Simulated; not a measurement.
Here is the system, wurtzite SiC sheared in the basal plane, with the cell held fixed while the atoms relaxed:

```yaml
crystal:
  lattice:
    - [3.09195, 0.12213, 0.00000]
    - [-1.44021, 2.61664, 0.00000]
    - [0.00000, 0.00000, 5.07427]
  atoms:
    - { symbol: Si, position: [0.66761, 0.33326, 0.00040] }
    - { symbol: Si, position: [0.33239, 0.66674, 0.50040] }
    - { symbol: C, position: [0.67729, 0.33181, 0.62480] }
    - { symbol: C, position: [0.32271, 0.66819, 0.12480] }
```

No spin polarisation.

Computed with PBE/PAW, scalar-relativistic without spin-orbit coupling. Settings: 12×12×7 k-points, 0.05 eV Fermi–Dirac smearing.

Q: Predict the valence-band top at Γ and gap character.

A: The valence-band top at Γ (three highest levels, from the VBM) is 0.00, -0.49, -0.66 eV. The gap character is indirect, Γ → A, where A is the monoclinic label for (-0.5, 0.5, 0) in the reciprocal basis of this cell, not the hexagonal A point.

Each relaxation kept the symmetry of its starting cell; stability was not tested.
